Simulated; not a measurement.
Take CsSnI₃ in the cubic perovskite structure (space group Pm-3m, No. 221) as the base.

```
CELL_PARAMETERS angstrom
      6.27133     0.00000     0.00000
      0.00000     6.27133     0.00000
      0.00000     0.00000     6.27133
ATOMIC_POSITIONS crystal
  Cs 0.00000 0.00000 0.00000
  Sn 0.50000 0.50000 0.50000
  I  0.00000 0.50000 0.50000
  I  0.50000 0.50000 0.00000
  I  0.50000 0.00000 0.50000
```

Cartesian axes are those of the cell as printed.

All numbers come from PBE (plane waves to 420 eV, PAW, no spin-orbit coupling).

Base values:

| Property | Value |
|---|---|
| Band gap | 0.45 eV |
| Shortest interatomic distance | 3.136 Å |

Modification: tensor shear ε_xy = −3.01 % (engineering shear γ = -0.0602); the atoms relax in the strained cell.

Q: Estimate the effect on the band gap, energy relative to the base, shortest interatomic distance and stress.

A: The band gap shrinks by 0.05 eV (0.45 eV → 0.40 eV); the energy increases by 2.5 meV/atom; the shortest interatomic distance is still 3.136 Å; the stress (xx, yy, zz, yz, xz, xy; compression positive) is (0.13, 0.13, 0.11, 0.00, 0.00, 0.27) GPa.

With I present, leaving out spin-orbit coupling can change the band edges. Whether these cells are dynamically stable was not tested. Many cubic perovskites are stable only at high temperature; tilts and polar distortions were not tested.

The program is a first-principles code.
